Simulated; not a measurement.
Input:

Host crystal: monolayer 1H MoS2, with a band gap (PBE, scalar-relativistic without spin-orbit coupling).

End structure of H on monolayer 1H MoS2, one in a 3x3 cell, started at the site 'top S':

```xyz
28
Lattice="9.5540 0.0000 0.0000 -4.7770 8.2740 0.0000 0.0000 0.0000 22.5000" Properties=species:S:1:pos:R:3 pbc="T T T"
Mo    -0.0069     1.8453    11.2586
Mo    -1.5978     4.5962    11.2528
Mo    -3.1847     7.3494    11.2587
Mo     3.1915     1.8453    11.2586
Mo     1.5923     4.5967    11.2500
Mo    -0.0023     7.3587    11.2502
Mo     6.3693     1.8477    11.2528
Mo     4.7825     4.5962    11.2528
Mo     3.1870     7.3587    11.2502
S      1.5923     0.9220    12.7673
S     -0.0028     3.6955    12.8207
S     -1.5804     6.4279    12.8208
S      4.7917     0.9167    12.8208
S      3.1874     3.6955    12.8207
S      1.5923     6.4379    12.8070
S      7.9469     0.9167    12.8208
S      6.3693     3.6800    12.8149
S      4.7650     6.4279    12.8208
S      1.5923     0.9220     9.6892
S     -0.0038     3.6757     9.6893
S     -1.5979     6.4369     9.6893
S      4.7752     0.9274     9.6893
S      3.1885     3.6757     9.6893
S      1.5923     6.4381     9.6900
S      7.9634     0.9274     9.6893
S      6.3693     3.6800     9.6900
S      4.7825     6.4369     9.6893
H      1.5923     0.9208    14.1667
```

Model: 28-atom slab, 2x2x1 mesh, Fermi-Dirac 0.01 eV, dipole correction, single point; on the structure that PBE left under its start's symmetry; spin-polarised, ending with about 1.0 μB a cell, a value that depends on the mesh; orders that need a larger cell were not tried, no spin-orbit, no U, no dispersion correction. The slab shows no gap over 0.04 eV on its mesh. The program's check for a lower electronic state was not made. It is one chosen start, not shown to be the lowest state of the adsorbate.

A negative adsorption energy means that the adsorbate is more stable on the surface than in its reference.

Problem. Predict the adsorption energy against ½ H2(g) at the same level from r2SCAN, at the PBE geometry and the start's symmetry.

Solution. 186 kJ/mol

Problem. Give the change of the step from the bottom to the top vacuum level, against the clean slab at the level r2SCAN, at the PBE geometry and the start's symmetry.

Solution. -0.49 eV
